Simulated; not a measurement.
The parent structure is Ge in the diamond structure (space group Fd-3m, No. 227).

```xyz
2
Lattice="0.0000 2.8811 2.8811 2.8811 0.0000 2.8811 2.8811 2.8811 0.0000" Properties=species:S:1:pos:R:3 pbc="T T T"
Ge     2.8811     2.8811     2.8811
Ge     4.3217     4.3217     4.3217
```

Cartesian axes are those of the cell as printed.

Method: PBE (PAW; 420 eV plane waves; without spin-orbit coupling), earlier PAW set.

Strains are applied to the cell and any free atomic positions relax.

One change was made to it. Results:

```csv
quantity,base,after
"pressure (mean of the normal stresses, compression positive)",0.0 GPa,-0.4 GPa
energy relative to the base (free energy F),0 meV/atom,+0.3 meV/atom
```

Task: What was done to the base?
(A) uniaxial strain ε_xx = +1.66 %
(B) isotropic strain −5.25 %
(C) uniaxial strain ε_zz = +0.66 %

Result: C, uniaxial strain ε_zz = +0.66 %. For comparison, the energy relative to the base in the other runs: uniaxial strain ε_xx = +1.66 % gives +2.1 meV/atom; isotropic strain −5.25 % gives +134 meV/atom.

Whether these cells are dynamically stable was not tested.
